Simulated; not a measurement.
Element substitutions in CsSnBr3

Take CsSnBr3 in the cubic perovskite structure (space group Pm-3m, No. 221; a = 5.7645 Å) as the base.

Each row replaces one element on all its sites; cell and atoms are relaxed.

Levels (PAW, earlier PAW set): PBEsol (420 eV, spin-orbit coupling left out); PBEsol+SOC (420 eV, spin-orbit coupling included).

Pressures by level, all at the geometries relaxed with PBEsol:

```tsv
case	PBEsol	PBEsol+SOC
base	0.0 GPa	0.0 GPa
Br → Au	0.0 GPa	-0.3 GPa
Sn → Sb	0.0 GPa	0.1 GPa
```

Single points use the geometry relaxed with PBEsol. The spin-orbit shifts are approximate. No phonon test of stability was made. As relaxed here, CsSnAu3 and CsSbBr3 are hypothetical phases, not in the database extracts checked. The runs without spin-orbit coupling are not spin-polarised. An odd electron count without spin: CsSbBr3. Many cubic perovskites are stable only at high temperature; tilts and polar distortions were not tested.
